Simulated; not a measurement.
Start from KI in the rock salt structure (space group Fm-3m, No. 225; a = 7.182 Å). Axes: x, y, z lie along the cube axes.

Calculations: PBE (PAW; 420 eV plane waves; no spin-orbit coupling).

Before the change:

The valley order is Γ 3.86 eV; X along ⟨100⟩ 5.02 eV and the pressure is 0.00 GPa.

One thing is altered: tensile biaxial strain of 2.50 % in the plane normal to [001], as in epitaxy on a mismatched substrate; the out-of-plane cell vector and the atoms relax.

Problem. What does the calculation give for the valley order after the change?

Solution. The valley order (the lowest conduction-band minima on the path, energy above the VBM, named in the base's zone) becomes Γ 3.77 eV; X along [001] 5.05 eV; X along [100] 5.08 eV (base: Γ 3.86 eV; X along ⟨100⟩ 5.02 eV).

Problem. What does the calculation give for the ratio −ε⊥/ε∥ after the change?

Solution. The ratio −ε⊥/ε∥ comes out as 0.31.

Problem. What does the calculation give for the energy relative to the base after the change?

Solution. The energy rises by 4.3 meV/atom.

Problem. What does the calculation give for the pressure after the change?

Solution. The pressure (mean of the normal stresses, compression positive) goes from zero to -0.37 GPa.

Spin-orbit coupling, missing from the scalar runs, can matter with I. The levels and masses belong to the bands next to the band gap. No phonon test of stability was made.
